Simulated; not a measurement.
# Worked sum: energy of configuration A over configuration B

This concerns the energy of configuration A over configuration B. The value is E(A) − E(B).

A: a slab of Ru (hcp, P6₃/mmc) cut along (0001), 22 atoms, hexagonal cell of 5.44 Å (25.7 Å²), symmetry Cm within 0.02 Å, 9.7 Å thick under 16 Å of vacuum, in-plane vectors held at the crystal's; planes from bottom to top: Ru4 × 5 | CO, its two faces unlike (dipole correction applied); added, foreign or displaced atoms, above the top plane: C bound to 3 Ru at 1.85–1.98 Å; O bound to 3 Ru at 1.96–2.03 Å; spin state with PBE: run without spin.

B: a slab of Ru (hcp, P6₃/mmc) cut along (0001), 22 atoms, hexagonal cell of 5.44 Å (25.7 Å²), symmetry P3m1 within 0.02 Å, 11.6 Å thick under 16 Å of vacuum, in-plane vectors held at the crystal's; planes from bottom to top: Ru4 × 5 | C | O, its two faces unlike (dipole correction applied); added, foreign or displaced atoms, above the top plane: CO bound through C to 1 Ru at 1.89 Å; spin state with PBE: run without spin.

The program with PAW potentials; structures come from PBE relaxations, nuclei static, no net charge. The program runs with its default PAW set. Other levels take these structures. The lattices are those relaxed with PBE, so at other levels the solids can be strained. Larger cells are relaxed from a start prepared with the learned potential CHGNet till forces fall under 0.03 eV/Å, which some starts already meet. A dispersion term (D3(BJ), or D4 for r2SCAN) was computed beside these levels and is taken off wherever the name lacks it. The PAW files were made for PBE and serve at the other functionals too. Space groups of crystals are read within 0.01 Å. The d electrons get no Hubbard U. Cell A has symmetry Cm within 0.02 Å and got no random move, so less symmetric positions, which may lie lower, weren't tried. Cell B has symmetry P3m1 within 0.02 Å and got no random move, so less symmetric positions, which may lie lower, weren't tried.

Total energies of the cells in eV, at zero smearing width. They compare only within one column; the weights balance every element.

| cell | atoms | weight | r2SCAN |
|---|---|---|---|
| A: Ru(0001) slab with C + O | 22 | +1 | -118623.77838 |
| B: Ru(0001) slab with CO | 22 | −1 | -118625.12163 |

r2SCAN: (-118623.77838) − (-118625.12163) = 1.343 eV.
